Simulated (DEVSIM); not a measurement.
**InP p-n junction from an implanted or diffused profile**

Structure: InP p-n junction from an implanted or diffused profile, at 300 K.

```csv
layer (left to right),material,thickness (μm),Nd (cm⁻³),τn (s),τp (s)
1,InP,65.0,1e14,2.6e-8,2.6e-8
```

Added acceptor profile: 1.1e16 cm⁻³ × exp(−(x − 0 μm)²/(2·(0.08 μm)²)). Left contact: ohmic. Right contact: ohmic. Voltage is applied to the left contact. Recombination: SRH at mid-gap, Auger. Mobility is constant in doping.

This is a model device: material constants are rounded textbook-type values typed into the input, and sizes, dopings and lifetimes were drawn at random. Values at 300 K.

| parameter | InP |
|---|---|
| gap (eV) | 1.344 |
| affinity (eV) | 4.38 |
| permittivity | 12.5 |
| Nc (cm⁻³) | 5.7e17 |
| Nv (cm⁻³) | 1.1e19 |
| μn (cm²/Vs) | 5200 |
| μp (cm²/Vs) | 170 |
| Cn (cm⁶/s) | 9e-31 |
| Cp (cm⁶/s) | 9e-31 |

DEVSIM, 1D drift-diffusion, Boltzmann statistics, complete ionisation; no tunnelling, impact ionisation, image-force lowering or self-heating.

```
Property                                        Result
---------------------------------------------  -------
Potential step across the device at zero bias  0.942 V
Dark forward voltage at 1 A/cm²                0.879 V
```

Small-signal capacitance in reverse bias (quasi-static):

```tsv
V (V)	C (nF/cm²)
-0.4	2.63
-1	2.16
-2	1.74
-3	1.50
-4	1.34
-6	1.13
-8	0.995
-10	0.899
-13	0.796
-16	0.722
-20	0.650
```

Dark reverse current:

```
V (V)   J (A/cm²)
------  ---------
-0.40     -4.3e-9
-1.00     -8.5e-9
-2.00     -1.4e-8
-3.00     -1.8e-8
-4.00     -2.2e-8
-6.00     -2.8e-8
-8.00     -3.4e-8
-10.00    -3.8e-8
-13.00    -4.5e-8
-16.00    -5.1e-8
-20.00    -5.8e-8
```
